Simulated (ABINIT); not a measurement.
Short convergence ladders for the (110) slab of CsBr (cut from a parent of space group no. 221; 4 atoms in the cell)

```
CELL_PARAMETERS angstrom
      4.26855     0.00000     0.00000
      0.00000     6.03664     0.00000
      0.00000     0.00000    17.01829
ATOMIC_POSITIONS crystal
  Cs 0.00000 0.50000 0.41132
  Br 0.50000 0.00000 0.41132
  Cs 0.00000 0.00000 0.58868
  Br 0.50000 0.50000 0.58868
```

Base method: PBE, PAW (JTH v2.0 PBE PAW) (plane waves; ABINIT).

Base settings: pseudos = [Cs.GGA_PBE-JTH.xml, Br.GGA_PBE-JTH.xml]; ecut = 21 Ha; pawecutdg = 42 Ha; occopt = 3; tsmear = 0.02 eV; ngkpt = 3 2 1; nshiftk = 1; shiftk = 0 0 0; potentials = JTH v2.0 PBE PAW; nband = 22.

The count of work is k-points × plane waves × bands × iterations; it is no time. Core times come from one kind of shared machine, to one figure; runs under 30 s give none.

**The vacuum**

The mesh stays at the base's, so the ladder's end is converged at best in this setting alone.

Only quantities that move along the ladder and can be compared are tabulated; the gap is left out on so coarse a mesh.

These are the values that this program gave, and no reference: the one-centre exchange-correlation terms come from a truncated expansion.

| vacuum between outermost atoms (Å) | free energy less the last step's (meV/atom) | largest difference of a force vector from the last step's (eV/Å) | count of work / last | core time / last (rough) |
|---|---|---|---|---|
| 3.0 | -126.34 | 0.361 | 0.063 | – |
| 5.0 | -21.47 | 0.283 | 0.10 | – |
| 7.0 | -0.99 | 0.370 | 0.17 | 0.3 |
| 10.0 | 0.73 | 0.621 | 0.26 | 0.5 |
| 14.0 | 0.58 | 0.382 | 0.41 | 0.6 |
| 30.0 | 0.00 | 0.000 | 1.0 | 1 |

Smallest vacuum between outermost atoms (Å) that holds the free energy within 2 meV/atom of the last step, with all finer ones: 7.0, at 0.17 of the last step's count of work and about 0.3 of the last step's time; the step before is off by 21 meV/atom. At 3.0 Å the gap is about the spacing of the crystal's own (110) layers, so that row is nearly bulk CsBr, and its low energy is mostly what cutting the faces costs.

Smallest vacuum between outermost atoms (Å) that holds the forces within 0.02 eV/Å: not settled: the last two steps still differ by 0.38 eV/Å. The forces jump without a trend while the energy is nearly settled, which points to numerical noise in these runs' forces (as from a loosely converged density), not to an effect of the vacuum.

**The k-point mesh**

Only quantities that move along the ladder and can be compared are tabulated.

These are the values that this program gave, and no reference: the one-centre exchange-correlation terms come from a truncated expansion.

```tsv
ngkpt	free energy less the last step's (meV/atom)	largest difference of a force vector from the last step's (eV/Å)	count of work / last	core time / last (rough)
2 1 1	-6.13	0.120	0.027	0.06
3 2 1	3.86	0.064	0.11	0.07
4 3 1	0.27	0.196	0.17	0.3
6 4 1	0.00	0.158	0.33	0.4
8 6 1	0.00	0.109	0.62	0.7
12 9 1	0.00	0.000	1.0	1
```

Coarsest ngkpt that holds the free energy within 5 meV/atom of the last step, with all finer ones: 3 2 1, at 0.11 of the last step's count of work and about 0.07 of the last step's time; the step before is off by 6.1 meV/atom.

Coarsest ngkpt that holds the forces within 0.02 eV/Å: not settled: the last two steps still differ by 0.11 eV/Å. The energy no longer moves from 6 4 1 on, so this scatter too looks like numerical noise in the forces, not a need for a denser mesh.

**The plane-wave cutoff**

Moved along: pawecutdg.

The mesh stays at the base's, so the ladder's end is converged at best in this setting alone.

Only quantities that move along the ladder and can be compared are tabulated; the gap is left out on so coarse a mesh.

These are the values that this program gave, and no reference: the one-centre exchange-correlation terms come from a truncated expansion.

```tsv
ecut	free energy less the last step's (meV/atom)	largest difference of a force vector from the last step's (eV/Å)	count of work / last	core time / last (rough)
10 Ha	807.55	1.147	0.11	–
13 Ha	124.21	0.214	0.16	0.2
15 Ha	34.84	0.834	0.20	0.3
18 Ha	30.27	0.095	0.27	0.3
21 Ha	21.25	0.043	0.35	0.2
25 Ha	7.30	0.035	0.46	0.8
42 Ha	0.00	0.000	1.0	1
```

Coarsest ecut that holds the forces within 0.02 eV/Å: not settled: the last two steps still differ by 0.035 eV/Å. The forces of this ladder carry the same noise as those above (see the jump at 15 Ha), so they don't show the cutoff's own effect.

Coarsest ecut that holds the free energy within 5 meV/atom: not settled: the last two steps still differ by 7.3 meV/atom, over half the tolerance, so the ladder does not show it.

On the base run: the starting cell has typed, rounded lattice constants, without a prior relaxation at this level. The slab is cut from that crystal, and its faces are unrelaxed. Its lattice was rescaled by up to half a per cent. Spin polarisation is off, which suits this closed-shell ionic slab; a gap of a slab can lie between surface states.
